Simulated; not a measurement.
# Element substitutions in hypothetical P6_3/mmc HgI2

Start from HgI$_{2}$ in the 2H-MoS2 type structure (space group P6_3/mmc, No. 194; a = 4.0712 Å, c = 13.5592 Å; a hypothetical phase, not in the database extracts checked; layered, stacked along the Cartesian z axis).

Each row replaces one element on all its sites; cell and atoms are relaxed.

Computed with plane-wave PAW DFT at the PBEsol-D3(BJ) level (unnamed code 420 eV), no spin-orbit coupling, earlier PAW set.

```
change  c/a ratio  lattice parameter a
------  ---------  -------------------
base        3.331              4.071 Å
I → F       2.639              3.379 Å
I → Br      3.341              3.820 Å
I → Pb      4.564              3.426 Å
```

Whether these cells are dynamically stable was not tested. As relaxed here, HgF2, HgBr2 and HgPb2 are hypothetical phases, not in the database extracts checked. All final runs are without spin polarisation. HgF2 and HgPb2 changed shape or symmetry markedly on relaxing and may have left the parent's structure type.
